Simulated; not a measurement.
# Unnamed-code run on TiCdO3 (R-3, 10 atoms in the cell): self-consistent single point

Method of the run: PBEsol, default PAW files made with PBE (plane waves; the unnamed code).

Input as run:

Unnamed-code input:
```yaml
crystal:
  lattice:
    - [2.629945, 1.518399, 4.968480]
    - [-2.629945, 1.518399, 4.968480]
    - [0.000000, -3.036799, 4.968480]
  atoms:
    - { symbol: Ti, position: [0.849950, 0.849950, 0.849950] }
    - { symbol: Ti, position: [0.150050, 0.150050, 0.150050] }
    - { symbol: Cd, position: [0.636817, 0.636817, 0.636817] }
    - { symbol: Cd, position: [0.363183, 0.363183, 0.363183] }
    - { symbol: O, position: [0.804510, 0.437700, 0.035810] }
    - { symbol: O, position: [0.195490, 0.562300, 0.964190] }
    - { symbol: O, position: [0.035810, 0.804510, 0.437700] }
    - { symbol: O, position: [0.964190, 0.195490, 0.562300] }
    - { symbol: O, position: [0.437700, 0.035810, 0.804510] }
    - { symbol: O, position: [0.562300, 0.964190, 0.195490] }
basis:
  ecutwfc: 420.0 eV
kpoints:
  mp_grid: { grid: [4, 4, 4] }
hamiltonian:
  xc: pbesol
  pseudopotentials: { kind: paw }
scf:
  occupations: { method: fixed }
output:
  forces: true
  eigenvalues: true
  stress: true
```

Output (repeated stretches shortened):

```
WARN dft: RAYON_NUM_THREADS=1 ignored (pool sized by the plan → 1); use --threads N
Pseudopotentials: kind: paw
Pseudopotential: Ti, paw, valence charge 12
Pseudopotential: Cd, paw, valence charge 20
Pseudopotential: O, paw, valence charge 6
Crystal: 10 atoms, lattice volume = 119.044 Å³
Basis set: ecut = 420 eV, 2321 PW (Γ), exchange–correlation on 80×80×80 points (8 copies of the dense FFT grid, shifted against one another)
Bands: 60, of which v1, the nominal top of the filled ones, is band 50 counted from 1 (49 counted from 0)
Symmetry: 6 space group operations
Space group: R-3 (ITA 148), of the structure as read, at distance tolerance 4.9e-5 Å
k-points: 14 of 64
PAW frozen core: Ti, regenerated for the run's functional, and the local potential with it
PAW frozen core: Cd, regenerated for the run's functional, and the local potential with it
PAW frozen core: O, regenerated for the run's functional, and the local potential with it
Initial density: superposition of atomic densities (neutral atoms: chi_scale 0, normalization atom), corrected by the library's trained network
Initial wavefunctions: pseudopotential atomic-orbital guess
Eigensolver: davidson
Functional: x = pbesol(κ = 0.804, μ = 0.12345679012345678), c = pbesol(β = 0.046)
SCF iter   1: F=—  HF=-24689.122727 eV  |F-HF|=—  |Δ(HF+E_count)|=         —  Δρ=1.89e-2  dr2=3.73e-1  ethr=1.77e-3  ⟨swp⟩=4.3  Hψ=2453  notcnv=0  defer=58
all-band conjugate gradients solve this SCF's bands
preconditioner: auto → Resta (q_TF=auto, 2.650 Å⁻¹)
SCF iter   2: F=—  HF=-24689.057139 eV  |F-HF|=—  |Δ(HF+E_count)|=   6.56e-2  Δρ=7.90e-3  dr2=7.13e-2  ethr=3.73e-4  ⟨swp⟩=2.1  Hψ=1382  notcnv=0  defer=82
SCF iter   3: F=—  HF=-24689.045070 eV  |F-HF|=—  |Δ(HF+E_count)|=   1.21e-2  Δρ=2.30e-3  dr2=4.98e-3  ethr=7.13e-5  ⟨swp⟩=2.0  Hψ=1083  notcnv=0  defer=95
SCF iter   4: F=—  HF=-24689.044344 eV  |F-HF|=—  |Δ(HF+E_count)|=   7.25e-4  Δρ=6.81e-4  dr2=3.69e-4  ethr=4.98e-6  ⟨swp⟩=2.1  Hψ=1365  notcnv=0  defer=112
SCF iter   5: F=—  HF=-24689.044420 eV  |F-HF|=—  |Δ(HF+E_count)|=   7.57e-5  Δρ=1.06e-4  dr2=1.51e-5  ethr=3.69e-7  ⟨swp⟩=2.0  Hψ=1267  notcnv=0  defer=104
SCF iter   6: F=—  HF=-24689.044417 eV  |F-HF|=—  |Δ(HF+E_count)|=   3.43e-6  Δρ=4.41e-5  dr2=2.46e-6  ethr=1.51e-8  ⟨swp⟩=2.0  Hψ=1419  notcnv=0  defer=49
SCF iter   7: F=—  HF=-24689.044417 eV  |F-HF|=—  |Δ(HF+E_count)|=   5.45e-7  Δρ=1.51e-5  dr2=3.15e-7  ethr=2.46e-9  ⟨swp⟩=2.0  Hψ=1159  notcnv=0  defer=49
SCF iter   8: F=-24689.044417 eV  HF=-24689.044417 eV  |F-HF|=3.97e-9  |Δ(HF+E_count)|=   1.11e-7  Δρ=5.36e-6  dr2=5.21e-8  ethr=1.00e-10  ⟨swp⟩=10.6  Hψ=3486  notcnv=0
SCF 1 converged in 8 iterations: F = -24689.044417 eV  dr2 = 5.21e-8
SCF converged after 8 iterations
Free energy (F): -24689.044417 eV
Harris-Foulkes:  -24689.044417 eV  (|F-HF|=3.97e-9)
Internal energy: -24689.044417 eV  (E = F + TS)
E sigma→0 (E₀):  -24689.044417 eV
Fermi energy:    9.397563 eV
--- Per-component energies (eV) ---
  E_band       = -1183.612588
  E_kinetic    = 2600.516756
  E_local      = -9887.190121  (includes V_loc(G=0)·N_el)
  E_nonlocal   = 376.103923
  E_hartree    = 4302.784209
  E_xc         = -981.575682
  E_vxc        = -1246.318484  (∫ρ·V_xc dr)
  E_paw        = -10985.287918  (= ΣΔE_a)
  E_vpaw       = -1632.321986  (= ΣTr[D̂ρ^β])
  E_aug_tail   = 0.014678  (compensation charges beyond the density's cutoff)
  E_ewald      = -10115.584677
  E_core_change = 1.174415  (= ΣΔE_core)
  E_smearing   = -0.000000  (= −TS)
  E_closure    = 0.000000  (closes the sum)
  Σ components = -24689.044417   (vs F -24689.044417, Δ=0.00e0)
--- Forces (eV/Å), atoms counted from 1 ---
  atom   1  Ti     0.00000000    -0.00000000     0.08532684
  atom   2  Ti    -0.00000000     0.00000000    -0.08532684
  atom   3  Cd     0.00000000     0.00000000    -0.03335382
  atom   4  Cd    -0.00000000    -0.00000000     0.03335382
  atom   5  O      0.02454829    -0.03237120     0.04446649
  atom   6  O     -0.02454829     0.03237120    -0.04446649
  atom   7  O      0.01576014     0.03744504     0.04446649
  atom   8  O     -0.01576014    -0.03744504    -0.04446649
  atom   9  O     -0.04030843    -0.00507385     0.04446649
  atom  10  O      0.04030843     0.00507385    -0.04446649
  max |Σ_I F_I| component: 1.39e-17 eV/Å
--- Stress (GPa, compression-positive) ---
       -3.255724       0.000000       0.000000
       -0.000000      -3.255724      -0.000000
       -0.000000      -0.000000      -2.672569
  P = ⅓ Tr σ = -3.0613 GPa (-30.613 kbar)
  The stress holds the Pulay correction. Without it, at fixed plane waves, as pw.x and ABINIT print it: P = -3.7102 GPa
--- Band table (eV; the first three rows and the last of 14) ---
  k-point 0: bands = ["-90.2815", "-90.2803", "-51.4143", "-51.4143", "-51.4092", "-51.4090", "-51.4036", "-51.4036", "-46.3139", "-46.2736", "-22.8306", "-22.8306", "-22.7037", "-22.6187", "-22.6080", "-22.6080", "-7.8165", "-6.6092", "-6.6092", [...]
  k-point 1: bands = ["-90.2814", "-90.2805", "-51.4146", "-51.4137", "-51.4098", "-51.4084", "-51.4042", "-51.4032", "-46.3088", "-46.2787", "-22.8403", "-22.8115", "-22.6891", "-22.6524", "-22.6117", "-22.5960", "-7.6238", "-6.6894", "-6.6276", [...]
  k-point 2: bands = ["-90.2811", "-90.2807", "-51.4149", "-51.4129", "-51.4106", "-51.4075", "-51.4050", "-51.4029", "-46.3005", "-46.2870", "-22.8491", "-22.7842", "-22.6873", "-22.6686", "-22.6251", "-22.5881", "-7.2787", "-6.9873", "-6.6570", [...]
  k-point 13: bands = ["-90.2815", "-90.2803", "-51.4143", "-51.4143", "-51.4092", "-51.4090", "-51.4036", "-51.4036", "-46.3138", "-46.2736", "-22.8309", "-22.8309", "-22.7057", "-22.6176", "-22.6078", "-22.6078", "-7.5409", "-6.8077", "-6.5410", [...]
```

The run converged in 8 iterations.

The starting cell comes from a database of computed structures (which also holds hypothetical and non-ambient phases and stackings), without a prior relaxation at this level. With a pressure of about -3 GPa the cell is away from its equilibrium volume at this level. The unnamed code's pressure includes its estimate of the finite-basis (Pulay) stress. Without the estimate this run gives -3.71 GPa.
